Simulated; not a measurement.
A calculation on 1T (CdI2-type) PtTe₂ returned lattice constant a 4.100 Å, lattice parameter c 11.133 Å.

For reference: lattice constant a 4.026 Å (measured, temperature not stated, no zero-point or thermal correction; as tabulated in Pelayo et al. (2023), arXiv:2312.15371); lattice parameter c 5.221 Å (measured, temperature not stated, no zero-point or thermal correction; as tabulated in Pelayo et al. (2023), arXiv:2312.15371).

Task: Which level of theory produced these numbers?
A) BLYP
B) LC-ωPBE
C) PBE0
D) PBE-D4

Result: A, BLYP. Without a dispersion term it hardly binds the layers. The energy is almost flat along c, so 11.133 Å is only where the relaxation stopped, not a well-defined equilibrium spacing.

The others give: PBE-D4 4.054 Å, 5.093 Å; LC-ωPBE 3.910 Å, 6.786 Å; PBE0 4.030 Å, 5.464 Å.

Unless a cell is named, each level is at its own relaxed cell (BLYP 54.03, LC-ωPBE 29.94, PBE-D4 24.17, PBE0 25.62 Å³/atom).

Caveats: the cell comes from a level without a dispersion term, which matters for the spacing of layers, chains or molecules (LC-ωPBE, PBE0, BLYP). The program's density-functional and Hartree–Fock values are scalar-relativistic unless marked +SOC, with PAW data made under PBE.
